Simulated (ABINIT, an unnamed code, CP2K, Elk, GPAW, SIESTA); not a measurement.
One structure in several programs: MgSe (F-43m, 2 atoms in the cell)

Self-consistent single point.

```xyz
2
Lattice="0.0000 2.9689 2.9689 2.9689 0.0000 2.9689 2.9689 2.9689 0.0000" Properties=species:S:1:pos:R:3 pbc="T T T"
Mg     0.0000     0.0000     0.0000
Se     1.4845     1.4845     1.4845
```

Shared settings, as the unnamed code writes them: kpoints.mp_grid.grid = 7 7 7; scf.occupations.method = fixed. Potentials and cutoffs stand in the table.

| code | model | pressure (GPa) | gap on the mesh (eV) | cutoff |
|---|---|---|---|---|
| CP2K | LDA (Pade form), GPW, TZVP-MOLOPT-SR-GTH basis, GTH-PADE potentials (GTH_POTENTIALS) | -0.77 | 2.322 | grid 400 Ry |
| Elk | LDA (PW92), all-electron FP-LAPW, Elk's shipped species files, APW+lo basis with extra local orbitals | – | 2.405 | rgkmax 7.5 |
| SIESTA | LDA PW92, numerical atomic orbitals DZP, PseudoDojo LDA standard norm-conserving potentials (rewritten from UPF to PSML) | -0.67 | 2.581 | grid 300 Ry |
| GPAW | LDA (Perdew-Wang 92), GPAW PAW datasets LDA (gpaw-data 1.0.1) | -1.57 | 2.410 | 850 eV |
| ABINIT | LDA (PW92), norm-conserving pseudopotentials (PseudoDojo nc-sr-04 LDA standard) | -1.54 | 2.395 | 43 Ha |
| unnamed code | LDA (PW92), PAW files made with PBE | -1.61 | 2.402 | 420 eV |

A dash marks a value that a program does not give, or that is left out as unsure.

Gaps are read on the mesh.

The spread over the programs that give each value: pressure within 0.94 GPa; gap on the mesh within 0.259 eV.

CP2K and SIESTA use small atom-centred bases, whose incompleteness enters pressures, forces and empty levels differently from a plane-wave cutoff. Elk treats all electrons, but the usual bases taken here (sphere radii, linearisation, local orbitals, empty states) were not tested for convergence, so the values are no reference for the others. The unnamed code's pressure is given at a fixed set of plane waves, as the other plane-wave codes print theirs. In the gap, SIESTA (by 0.179) lies more than 0.12 eV from the median of the plane-wave programs.

The starting cell comes from a database of computed structures (which also holds hypothetical and non-ambient phases and stackings), without a prior relaxation at this level.

Left out of this page: FLEUR (with a known weakness of the program).

Keys are those of the unnamed code.
